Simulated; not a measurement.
Abridged output:

```
Pseudopotential: Mo, paw, valence charge 14
Pseudopotential: Se, paw, valence charge 16
Crystal: 6 atoms, lattice volume = 123.833 Å³
Basis set: ecut = 500 eV, 3119 PW (Γ), exchange–correlation on 100×100×384 points (64 copies of the dense FFT grid, shifted against one another)
Bands: 52, of which v1, the nominal top of the filled ones, is band 46 counted from 1 (45 counted from 0)
Symmetry: 24 space group operations
k-points: 32 of 363
Functional: x = r2scan, c = r2scan + rvv10(b = 11.95, C = 0.0093); τ floored in thin density (d = 2e-4 eV/Å³)
SCF iter   1: F=—  HF=-31845.026509 eV  |F-HF|=—  |Δ(HF+E_count)|=         —  Δρ=4.34e-2  dr2=3.93e0  dr2_τ=7.01e-2  ethr=3.10e-3  ⟨swp⟩=6.1  Hψ=5872  notcnv=0
SCF iter   2: F=—  HF=-31844.454252 eV  |F-HF|=—  |Δ(HF+E_count)|=   5.72e-1  Δρ=2.49e-2  dr2=1.54e0  dr2_τ=2.89e-2  ethr=3.10e-3  ⟨swp⟩=2.0  Hψ=2519  notcnv=0  defer=5
SCF 1 converged in 11 iterations: F = -31844.212981 eV  dr2 = 1.30e-10
SCF converged after 11 iterations
Free energy (F): -31844.212981 eV
Internal energy: -31844.212980 eV  (E = F + TS)
E sigma→0 (E₀):  -31844.212981 eV
Entropy (-TS):   -0.000001 eV (-0.000 meV/atom)
Fermi energy:    11.980450 eV
--- Forces (eV/Å), atoms counted from 1 ---
  atom   1  Mo    -0.00000000     0.00000000    -0.00000000
  atom   2  Mo     0.00000000    -0.00000000     0.00000000
  atom   3  Se     0.00000000     0.00000000    -0.00046954
  atom   4  Se    -0.00000000    -0.00000000    -0.00046954
  atom   5  Se    -0.00000000    -0.00000000     0.00046954
  atom   6  Se     0.00000000     0.00000000     0.00046954
--- Stress (GPa, compression-positive) ---
       -0.003512       0.000000       0.000000
        0.000000      -0.003512       0.000000
        0.000000       0.000000      -0.007371
  P = ⅓ Tr σ = -0.0048 GPa (-0.048 kbar)
```

Problem. What was computed, and what are the main results?

Solution. MoSe2, 6 atoms in the cell, with plane-wave PAW DFT at the r2SCAN+rVV10 level (500 eV), scalar-relativistic without spin-orbit coupling, earlier PAW set. The last SCF converged to F = -31844.212981 eV, or -5307.3688 eV per atom, at a pressure of 0.00 GPa. The total energy compares only with runs of the same code, potentials and settings.

Whether these cells are dynamically stable was not tested. The cell is MoSe₂ in the 2H-MoS2 type structure (space group P6_3/mmc, No. 194; layered, stacked along the Cartesian z axis).
